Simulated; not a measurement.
System: As2S3 (P-1, No. 2). Method: PBE-D3(BJ) (PAW).

Run with plane-wave cutoff 500 eV, scalar-relativistic PAW data made under PBE.

Computed at the level's own relaxed cell.

Give the computed equilibrium volume per atom.


* **equilibrium volume per atom**: 23.61 Å³/atom

Static lattice: no zero-point or thermal effects.

Computing time: very roughly 40 core-minutes.
